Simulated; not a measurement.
# (PbTiO3)4/(SrVO3)4 cubic perovskite (001) superlattice on SrVO3 (PbTiO3 held in this type, which need not be the stable form; untilted, as the cell's symmetry holds it, where a distortion can lie lower; ending in P4mm with a mean c/a of 1.03, so no longer cubic)

A (001) superlattice of 4 unit cells of PbTiO3 and 4 of SrVO3 (both in the cubic perovskite type), in-plane lattice that of SrVO3; the cell holds Pb4O24Ti4Sr4V4 (PbTiO3 held in this type, which need not be the stable form; untilted, as the cell's symmetry holds it, where a distortion can lie lower; ending in P4mm with a mean c/a of 1.03, so no longer cubic).

Method: PBE (plane waves to 420 eV, PAW). No spin–orbit coupling; the runs are not spin-polarised; with elements this heavy it can move edges by tenths of an eV. Its k-point mesh 10×10×1, Fermi–Dirac width 0.05 eV. The strained bulk PbTiO3 is held non-polar (P4/mmm), and the superlattice was relaxed from non-polar layers; a polar state can lie lower.

```
Quantity                                                                                   Value
-------------------------------------------------------------------------  ---------------------
period                                                                                   31.71 Å
in-plane lattice vector                                                                  3.858 Å
strain of bulk PbTiO3 held on this lattice, in plane and along the normal  -2.73 %, then +2.54 %
slope of the mean potential energy in PbTiO3                                      +0.1 MV/cm × e
```

```xyz
40
Lattice="3.8582 0.0000 0.0000 0.0000 3.8582 0.0000 0.0000 0.0000 31.7147" Properties=species:S:1:pos:R:3 pbc="T T T"
Pb     0.0000     0.0000     0.0069
O      1.9291     1.9291    -0.0364
Ti     1.9291     1.9291     1.9896
O      1.9291     0.0000     1.9912
O      0.0000     1.9291     1.9912
Pb     0.0000     0.0000     4.0435
O      1.9291     1.9291     4.0311
Ti     1.9291     1.9291     6.0631
O      1.9291     0.0000     6.0618
O      0.0000     1.9291     6.0618
Pb     0.0000     0.0000     8.0990
O      1.9291     1.9291     8.0956
Ti     1.9291     1.9291    10.1361
O      1.9291     0.0000    10.1311
O      0.0000     1.9291    10.1311
Pb     0.0000     0.0000    12.1581
O      1.9291     1.9291    12.1597
Ti     1.9291     1.9291    14.2054
O      1.9291     0.0000    14.2313
O      0.0000     1.9291    14.2313
Sr     0.0000     0.0000    16.1665
O      1.9291     1.9291    16.1938
V      1.9291     1.9291    18.1382
O      1.9291     0.0000    18.1339
O      0.0000     1.9291    18.1339
Sr     0.0000     0.0000    20.0514
O      1.9291     1.9291    20.0602
V      1.9291     1.9291    21.9753
O      1.9291     0.0000    21.9806
O      0.0000     1.9291    21.9806
Sr     0.0000     0.0000    23.9149
O      1.9291     1.9291    23.9132
V      1.9291     1.9291    25.8513
O      1.9291     0.0000    25.8452
O      0.0000     1.9291    25.8452
Sr     0.0000     0.0000    27.7823
O      1.9291     1.9291    27.7653
V      1.9291     1.9291    29.6806
O      1.9291     0.0000    29.6741
O      0.0000     1.9291    29.6741
```
